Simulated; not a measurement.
Adsorption energy and surface dipole of N on the 1x1 (001) surface of tetragonal WSi2 (cut with top plane Si), one in a 2x2 cell, started at the site 'bridge Si-Si (span 3.2 Å)', worked from the runs' numbers; total energies count from the potentials' own zero.

Level of theory: PBE (plane waves to 420 eV, PAW).

Model: 25-atom slab, 6.4 Å thick at the start under the adsorbate (thin: gaps and levels are the slab's own), 5x5x1 mesh, Fermi-Dirac 0.1 eV, dipole correction, 12 atoms held, the rest relaxed; symmetry of the start imposed; no spin, no spin-orbit, no U, no dispersion correction. At the end it is bonded to 2 Si + 2 W. In PBE it is, or lies within 0.03 eV of, the lowest of the starts that converged.

```
quantity                                                            value
----------------------------------------------------------  -------------
slab with the adsorbate                                     -93631.819 eV
clean slab, same cell and mesh                              -93247.020 eV
reference, ½ N2(g)                                            -384.013 eV
area of the cell                                                 41.71 Å²
change of the step from the bottom to the top vacuum level       0.020 eV
```

Question: What is the adsorption energy against this reference?

Answer: E(slab + adsorbate) − E(slab) − E(reference) = -0.79 eV, so in this state the adsorbate is more stable than in the reference, at a coverage of 2.40 a nm².
